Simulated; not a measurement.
Start of a relaxation of theta TaN (0 0 1) on germanium (1 1 1) (film strained to the substrate, started from cuts of the bulks and a machine-learned relaxation; slabs Ge32 and N28Ta21, which can lie off the formulas), prepared with a machine-learned potential:

```
CELL_PARAMETERS angstrom
      8.14587     0.00000     0.01309
     -4.07293     7.05453    -0.01296
      5.64003    -3.25585    24.12333
ATOMIC_POSITIONS crystal
  Ge 0.17545 0.24804 0.01875
  Ge 0.14682 0.73550 0.01890
  Ge 0.65120 0.21986 0.01958
  Ge 0.60687 0.80833 0.03107
  Ge 0.06541 0.30686 0.13254
  Ge 0.07742 0.81249 0.13279
  Ge 0.56587 0.29985 0.13331
  Ge 0.56693 0.80546 0.13993
  Ge 0.72773 0.64964 0.16610
  Ge 0.71883 0.15731 0.17031
  Ge 0.21552 0.65526 0.16996
  Ge 0.21736 0.16043 0.16873
  Ge 0.67204 0.70362 0.26905
  Ge 0.66635 0.20749 0.27327
  Ge 0.16808 0.70851 0.27293
  Ge 0.16852 0.20741 0.27189
  Ge 0.31688 0.05797 0.30853
  Ge 0.32396 0.55827 0.30564
  Ge 0.81746 0.05150 0.30543
  Ge 0.81793 0.55791 0.30728
  Ge 0.26927 0.10593 0.41175
  Ge 0.28004 0.60959 0.40859
  Ge 0.76503 0.09367 0.40841
  Ge 0.76669 0.60778 0.41031
  Ge 0.92691 0.44621 0.43268
  Ge 0.92023 0.95602 0.44716
  Ge 0.41804 0.45514 0.44730
  Ge 0.41875 0.95608 0.44766
  Ge 0.89064 0.51036 0.54467
  Ge 0.86812 0.01179 0.56321
  Ge 0.36010 0.52896 0.56303
  Ge 0.38326 0.03019 0.56364
  N  0.41519 0.24844 0.62528
  N  0.27897 0.85867 0.62489
  N  0.14729 0.43007 0.62543
  N  0.96548 0.98055 0.62521
  N  0.84422 0.55189 0.62240
  N  0.71202 0.11760 0.62526
  N  0.53784 0.68321 0.62494
  Ta 0.63377 0.33099 0.67186
  Ta 0.48724 0.90857 0.67270
  Ta 0.34465 0.47284 0.67471
  Ta 0.19121 0.05179 0.67470
  Ta 0.06488 0.63205 0.67190
  Ta 0.92294 0.20463 0.67482
  Ta 0.76390 0.76172 0.67167
  N  0.36347 0.31555 0.73423
  N  0.21977 0.88925 0.73349
  N  0.07996 0.46501 0.73423
  N  0.93066 0.03272 0.73416
  N  0.79299 0.60274 0.73111
  N  0.64879 0.17596 0.73370
  N  0.50645 0.74668 0.73344
  Ta 0.57627 0.39449 0.79083
  Ta 0.43130 0.96418 0.79088
  Ta 0.29066 0.53683 0.79093
  Ta 0.14498 0.10491 0.79079
  Ta 0.00108 0.67818 0.79083
  Ta 0.85880 0.25116 0.79107
  Ta 0.71739 0.81949 0.79060
  N  0.31038 0.36888 0.84772
  N  0.16569 0.94267 0.84817
  N  0.02700 0.51856 0.84787
  N  0.87763 0.08523 0.84734
  N  0.73725 0.65808 0.84956
  N  0.59479 0.22955 0.84841
  N  0.45258 0.80029 0.84793
  Ta 0.52038 0.44233 0.90989
  Ta 0.37450 0.01977 0.90904
  Ta 0.23361 0.58161 0.90720
  Ta 0.08016 0.15926 0.90713
  Ta 0.95073 0.74336 0.91004
  Ta 0.81225 0.31553 0.90765
  Ta 0.65143 0.87359 0.90960
  N  0.25742 0.40255 0.95647
  N  0.11978 0.01144 0.95658
  N  0.98872 0.58732 0.95723
  N  0.81108 0.13793 0.95591
  N  0.68338 0.70753 0.95880
  N  0.55422 0.27333 0.95710
  N  0.38041 0.83998 0.95607
```

The numbers are results of PBE (plane waves to 420 eV, PAW), not measurements. Scalar-relativistic, without spin–orbit coupling; the runs are not spin-polarised. Its k-point mesh 4×4×1, Fermi–Dirac width 0.05 eV.

Held fixed: cell quantities a, b, gamma; free forces relaxed under 0.04 eV/Å.

What does it relax into, and how much energy is released?

The energy falls by 5.695 eV, and the end has space group P1.

```
CELL_PARAMETERS angstrom
      8.13734    -0.00175     0.37293
     -4.07060     7.05501    -0.11161
      6.70118    -2.97967    23.67727
ATOMIC_POSITIONS crystal
  Ge 0.20185 0.26865 0.01523
  Ge 0.07448 0.78681 0.02323
  Ge 0.75657 0.15031 0.04056
  Ge 0.55406 0.80377 0.04380
  Ge 0.12165 0.25518 0.12921
  Ge 0.16174 0.74189 0.11497
  Ge 0.62062 0.27510 0.13597
  Ge 0.63237 0.75723 0.12963
  Ge 0.79741 0.62238 0.16325
  Ge 0.75713 0.10604 0.16810
  Ge 0.27085 0.60111 0.16773
  Ge 0.25902 0.08484 0.15980
  Ge 0.68744 0.64798 0.27056
  Ge 0.68257 0.14537 0.27560
  Ge 0.17541 0.63986 0.27341
  Ge 0.17670 0.13323 0.26807
  Ge 0.31935 0.98845 0.30693
  Ge 0.32526 0.48278 0.30092
  Ge 0.81875 0.98965 0.31163
  Ge 0.81681 0.49388 0.31041
  Ge 0.23857 0.02553 0.41466
  Ge 0.24146 0.51549 0.40637
  Ge 0.71994 0.02270 0.41963
  Ge 0.74902 0.53651 0.41801
  Ge 0.88291 0.37485 0.45166
  Ge 0.87987 0.88598 0.45416
  Ge 0.38745 0.37486 0.44580
  Ge 0.35045 0.85557 0.45495
  Ge 0.01524 0.60785 0.53711
  Ge 0.83262 0.95105 0.56741
  Ge 0.19294 0.44072 0.54005
  Ge 0.47387 0.08243 0.55906
  N  0.46230 0.29699 0.61511
  N  0.32810 0.89653 0.61698
  N  0.18520 0.45936 0.61664
  N  0.01095 0.01900 0.61663
  N  0.89557 0.59563 0.61724
  N  0.75364 0.14750 0.61482
  N  0.62438 0.75962 0.61629
  Ta 0.66388 0.37299 0.66605
  Ta 0.51078 0.94641 0.66844
  Ta 0.38931 0.52000 0.66475
  Ta 0.22489 0.09269 0.66870
  Ta 0.09621 0.66864 0.66787
  Ta 0.95538 0.24445 0.66817
  Ta 0.80565 0.79721 0.66867
  N  0.37779 0.35269 0.72981
  N  0.23175 0.92652 0.73168
  N  0.09380 0.49855 0.73040
  N  0.94609 0.06990 0.73188
  N  0.80603 0.63883 0.73120
  N  0.66289 0.21185 0.73066
  N  0.51877 0.77880 0.73084
  Ta 0.57064 0.42447 0.79016
  Ta 0.42649 0.99552 0.79055
  Ta 0.28485 0.56640 0.78952
  Ta 0.13936 0.13914 0.79087
  Ta 0.99827 0.71078 0.79093
  Ta 0.85516 0.28382 0.79137
  Ta 0.71161 0.85281 0.79106
  N  0.28602 0.39944 0.84921
  N  0.14155 0.96961 0.85016
  N  0.00052 0.54402 0.85111
  N  0.85380 0.11556 0.85094
  N  0.71550 0.68743 0.85043
  N  0.57548 0.25957 0.85038
  N  0.42871 0.82597 0.84938
  Ta 0.48416 0.48083 0.91316
  Ta 0.33650 0.03684 0.91267
  Ta 0.18910 0.60586 0.91268
  Ta 0.03677 0.18338 0.91273
  Ta 0.90744 0.76148 0.91448
  Ta 0.75664 0.33848 0.91688
  Ta 0.61319 0.90140 0.91430
  N  0.20415 0.42354 0.96403
  N  0.07340 0.03426 0.96448
  N  0.92506 0.59817 0.96611
  N  0.76499 0.16062 0.96432
  N  0.62699 0.73103 0.96446
  N  0.45815 0.29608 0.96501
  N  0.32700 0.86373 0.96407
```
